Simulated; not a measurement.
## KNbO3: pressure series

Start from KNbO3 in the cubic perovskite structure (space group Pm-3m, No. 221).

```
KNbO3
1.0
    4.02639     0.00000     0.00000
    0.00000     4.02639     0.00000
    0.00000     0.00000     4.02639
K Nb O
1 1 3
Direct
  0.00000   0.00000   0.00000
  0.50000   0.50000   0.50000
  0.00000   0.50000   0.50000
  0.50000   0.50000   0.00000
  0.50000   0.00000   0.50000
```

Cell and atoms are relaxed at each pressure.

The values are results of PBE (plane waves to 420 eV, PAW, no SOC), not measurements.

Candidates:
(a) pressure 7 GPa
(b) pressure 50 GPa
(c) pressure 30 GPa
(d) pressure 75 GPa

Before the change:

The band gap is 1.53 eV.

Problem. Order them by band gap, lowest first.

Solution. (a) pressure 7 GPa (1.60 eV), (c) pressure 30 GPa (1.78 eV), (b) pressure 50 GPa (1.89 eV), (d) pressure 75 GPa (1.99 eV)

Load acts through the strain it causes; cell and atoms are relaxed under it. No phonon test of stability was made. No other phases were tried under pressure. Many cubic perovskites are stable only at high temperature; tilts and polar distortions were not tested. This is not the structure that KNbO3 has at room temperature and ambient pressure.

The program is a code for electronic structure.
